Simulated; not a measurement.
Data:

```
CELL_PARAMETERS angstrom
     -2.90934     2.90934     5.43224
      2.90934    -2.90934     5.43224
      2.90934     2.90934    -5.43224
ATOMIC_POSITIONS crystal
  Ag 0.00000 0.00000 0.00000
  Ag 0.75000 0.25000 0.50000
  Zn 0.25000 0.75000 0.50000
  Sn 0.50000 0.50000 0.00000
  S  0.59521 0.62656 0.47908
  S  0.14748 0.11613 0.52092
  S  0.37344 0.85252 0.96864
  S  0.88387 0.40479 0.03136
```

No spin polarisation.

Level of theory: r2SCAN/PAW, spin-orbit coupling left out, earlier PAW set. Settings: 8×8×8 k-points, 0.05 eV Fermi–Dirac smearing.

Problem. Estimate the gap character.

Solution. Direct at Γ.

Problem. Predict the width of the top valence band.

Solution. 0.91 eV.

Problem. Predict the band gap.

Solution. 0.96 eV.

Whether these cells are dynamically stable was not tested. The cell was made from ZnCu2SnS4 by this change: Cu → Ag; the result is kesterite-type Ag2ZnSnS4, a compound that has been synthesised.
